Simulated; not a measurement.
**ZrS2: response to strain**

The parent structure is ZrS2 in the CdI2 type structure (space group P-3m1, No. 164; layered, stacked along the Cartesian z axis).

```
ZrS2
1.0
    3.67430     0.00000     0.00000
   -1.83715     3.18204     0.00000
    0.00000     0.00000     5.86030
Zr S
1 2
Cartesian
  0.00000   0.00000   0.00000
  0.00000   2.12136   1.44251
  1.83715   1.06068   4.41778
```

Cartesian axes are those of the cell as printed.

Strains are applied to the cell and any free atomic positions relax; under biaxial strain the out-of-plane vector relaxes too; under stress the whole cell relaxes.

Computed with r2SCAN+rVV10 (PAW, no SOC).

Notes on the quantities. pressure: mean of the normal stresses, compression positive.

| case | pressure | band gap | smallest direct gap | gap character |
|---|---|---|---|---|
| base | 0.1 kbar | 1.17 eV | 1.81 eV | indirect, K–Γ (87 % along) → L |
| biaxial strain +0.15 %, plane normal [001], relaxed out of plane | -1.6 kbar | 1.17 eV | 1.79 eV | indirect, K–Γ (87 % along) → L |
| biaxial strain +4.46 %, plane normal [001], relaxed out of plane | (withheld) | (withheld) | (withheld) | – |
| biaxial strain +4.99 %, plane normal [001], relaxed out of plane | -46.5 kbar | 1.37 eV | 1.48 eV | – |
| isotropic strain −0.76 % | 11.1 kbar | 1.08 eV | 1.80 eV | indirect, K–Γ (87 % along) → L |
| isotropic strain −0.27 % | 3.9 kbar | 1.14 eV | 1.80 eV | indirect, K–Γ (87 % along) → L |
| uniaxial strain ε_xx = −4.22 % | 28.4 kbar | 0.82 eV | 1.62 eV | indirect, Γ → M₂ |
| uniaxial strain ε_zz = +5.84 % | -5.9 kbar | 1.38 eV | 2.00 eV | indirect, Γ → L |
| uniaxial stress, 8 GPa compression along z | – | 0.67 eV | 1.09 eV | indirect, Γ → M |
| uniaxial stress, 3 GPa compression along z | – | 0.92 eV | 1.45 eV | indirect, Γ → L |

### Question
What belongs in the blanks?

### Answer

- biaxial strain +4.46 %, plane normal [001], relaxed out of plane, pressure: -42.3 kbar
- biaxial strain +4.46 %, plane normal [001], relaxed out of plane, band gap: 1.35 eV
- biaxial strain +4.46 %, plane normal [001], relaxed out of plane, smallest direct gap: 1.51 eV

Stability under load was not tested beyond the relaxation. k-point labels follow each cell's own Brillouin zone.
